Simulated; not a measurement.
Base system: WSe2 in the 2H-MoS2 type structure (space group P6_3/mmc, No. 194; layered, stacked along the Cartesian z axis).

```
WSe2
1.0
    3.27899     0.00000     0.00000
   -1.63949     2.83969     0.00000
    0.00000     0.00000    12.78582
W Se
2 4
Cartesian
  0.00000   1.89312   3.19646
  1.63949   0.94656   9.58937
  0.00000   1.89312   7.90509
  1.63949   0.94656   1.51218
  1.63949   0.94656   4.88073
  0.00000   1.89312  11.27364
```

Level of theory: PBE-D3(BJ) (PAW, without spin-orbit coupling), earlier PAW set.

Free-standing slabs (3 atom(s) a layer) normal to the stacking axis with 15 Å of vacuum; in-plane cell relaxed.

One change was made to it. Results:

| quantity | base | after |
|---|---|---|
| excess energy per area of both faces (slab less bulk energy over the cell's area: twice a surface energy) | – | 0.59 J/m² |
| band gap | 0.87 eV | 1.65 eV |
| smallest direct gap | 1.57 eV | 1.67 eV |
| gap character | – | indirect, K → K–Γ (47 % along) |

### Question
What was done to the base?
A. 1 layer
B. 4 layers
C. 3 layers

### Answer
A, 1 layer. For comparison, the band gap in the other runs: 4 layers gives 1.00 eV; 3 layers gives 1.08 eV.

The excess energy carries the mismatch between the slab's and the bulk's meshes. With W present, leaving out spin-orbit coupling can change the band edges. Whether these cells are dynamically stable was not tested. Labels are those of the standard path for the cell's own space group.
